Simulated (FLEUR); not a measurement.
A self-consistent single point of LaSi₂Ru₃ (P6/mmm, 6 atoms in the cell) with FLEUR.

Level of theory: PBEsol, all-electron FLAPW (FLEUR), scalar-relativistic valence with spin-orbit coupling in second variation (FLEUR).

```
LaSi2Ru3
1.0
    5.74998     0.00000     0.00000
   -2.87499     4.97963     0.00000
    0.00000     0.00000     3.46258
La Si Ru
1 2 3
Direct
  0.00000   0.00000   0.00000
  0.33333   0.66667   0.00000
  0.66667   0.33333   0.00000
  0.00000   0.50000   0.50000
  0.50000   0.00000   0.50000
  0.50000   0.50000   0.50000
```

Reference input (self-consistent single point, DFT, PBEsol, all-electron FLAPW (FLEUR), scalar-relativistic valence): Kmax = 3.9 1/bohr; GmaxXC = 13.7 1/bohr; xcFunctional = PBEs; jspins = 1; l_soc = F; mode = gauss; fermiSmearingEnergy = 0.00367493 Htr; mesh (inpgen div1-3) = 5 5 7; inpgen gamma flag = false; Gmax = 13.7 1/bohr; numbands = 0; maxIterBroyd = 15. This run's input differs from it in these lines:

```diff
@@ -20,2 +20,3 @@
 &kpt div1=5 div2=5 div3=7 /
+&soc 0.0 0.0 /
 &end /
@@ -33,5 +34,5 @@
       <magnetism jspins="1"/>
-      <soc l_soc="F" theta="0.0" phi="0.0" spav="F"/>
+      <soc l_soc="T" theta="0.0" phi="0.0" spav="F"/>
       <expertModes spex="0" secvar="F"/>
-      <geometryOptimization l_f="T" forcealpha="1.0" forcemix="BFGS" epsdisp="0.00001" epsforce="0.00001"/>
+      <geometryOptimization l_f="F" forcealpha="1.0" forcemix="BFGS" epsdisp="0.00001" epsforce="0.00001"/>
       <ldaU l_linMix="F" mixParam="0.05" spinf="1.0"/>
```

Output, abridged:

```
 Iteration:     1   Distance:      15.89210488 me/bohr^3
 Iteration:     2   Distance:      12.85806694 me/bohr^3
 Iteration:     3   Distance:       6.00041687 me/bohr^3
 Iteration:     4   Distance:       3.79839145 me/bohr^3
 Iteration:     5   Distance:       3.01646127 me/bohr^3
   [... 11 lines left out ...]
 Iteration:    17   Distance:       0.00013602 me/bohr^3
 Iteration:    18   Distance:       0.00006098 me/bohr^3
 Iteration:    19   Distance:       0.00002149 me/bohr^3
 Iteration:    20   Distance:       0.00000323 me/bohr^3
 Run finished successfully
 Stop message:
   all done

[file out, last iteration]
             iter=     20
[...]
          total density-effective poten   -3.7434355500E+04
          total charge density-energy d   -6.3639865382E+02
 Updated energy parameters for spin:           1
[...]
 fermi energy and band-weighting factors:
   [... 21 lines left out ...]

[...]
FERMIE:
          first approx. to ef    (T=0)  :   0.455405 htr   (energy of the highest occ. eigenvalue)
          number of occ. states  (T=0)  :       1220
          first approx. to seigv (T=0)  : -19.480514 htr
          sum of weights of occ. states :  61.051429
          sum of semicore charge        :   0.000000 e
          fermi energy=   0.45576 har   work function= -12.40180 ev
          number of valence electrons= 122.00001
   [... lines left out ...]
     k-point=    9
   [... 9 lines left out ...]
     k-point=   10
   [... 9 lines left out ...]
     k-point=   11
   [... 9 lines left out ...]
     k-point=   12
   [... 9 lines left out ...]
     k-point=   13
   [... 9 lines left out ...]
     k-point=   14
   [... 9 lines left out ...]
     k-point=   15
   [... 9 lines left out ...]
     k-point=   16
   [... 9 lines left out ...]
     k-point=   17
   [... 7 lines left out ...]
```

The run converged in 20 iterations. 

The starting cell comes from a database of computed structures (which also holds hypothetical and non-ambient phases and stackings), without a prior relaxation at this level. Its lattice was rescaled by a random factor within 2.5 % of one. Values depend on the basis (sphere radii, cutoffs, local orbitals), which need not be converged.

Cost on one core of a shared machine: roughly 3 min.
